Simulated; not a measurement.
Carrier properties of MgIn₂O₄ (Fd-3m)

Given:

```yaml
crystal:
  lattice:
    - [0.00000, 4.47539, 4.47539]
    - [4.47539, 0.00000, 4.47539]
    - [4.47539, 4.47539, 0.00000]
  atoms:
    - { symbol: Mg, position: [0.75000, 0.75000, 0.75000] }
    - { symbol: Mg, position: [0.50000, 0.50000, 0.50000] }
    - { symbol: In, position: [0.62500, 0.12500, 0.12500] }
    - { symbol: In, position: [0.12500, 0.12500, 0.62500] }
    - { symbol: In, position: [0.12500, 0.62500, 0.12500] }
    - { symbol: In, position: [0.12500, 0.12500, 0.12500] }
    - { symbol: O, position: [0.36893, 0.36893, 0.36893] }
    - { symbol: O, position: [0.35679, 0.88107, 0.88107] }
    - { symbol: O, position: [0.36893, 0.36893, 0.89321] }
    - { symbol: O, position: [0.88107, 0.35679, 0.88107] }
    - { symbol: O, position: [0.89321, 0.36893, 0.36893] }
    - { symbol: O, position: [0.88107, 0.88107, 0.88107] }
    - { symbol: O, position: [0.36893, 0.89321, 0.36893] }
    - { symbol: O, position: [0.88107, 0.88107, 0.35679] }
```

These are PBEsol, rigid bands (plane waves, PAW, scalar-relativistic) values and carry that method's errors. Cell: cell and atoms relaxed with PBEsol.

```json
{
 "band_gap": "1.92 eV",
 "electron conductivity mass (300 K, dilute)": "0.26 mₑ",
 "effective density of states N_c (300 K)": "3.3e18 cm⁻³",
 "density_of_states_mass_electrons": "0.26 mₑ",
 "Seebeck coefficient, n-type 1e19 cm⁻³, 300 K": "-139 μV/K",
 "best n-type power factor at 300 K for τ = 10 fs (best axis; densities from 1e16 to 1e21 cm⁻³ tried, whether or not they can be reached)": "2.1 μW/(cm·K²) at 1e19 cm⁻³"
}
```

Rigid bands; masses and Seebeck coefficients take one relaxation time τ for all states and one kind of carrier; polarons and phonon drag are left out. Spin-orbit coupling is left out.

The cell is an ordered normal spinel, with all Mg on tetrahedral and all In on octahedral sites. Real MgIn₂O₄ is a largely inverse spinel, with In on the tetrahedral sites and Mg and In mixed on the octahedral ones, so these values are for a hypothetical cation order.
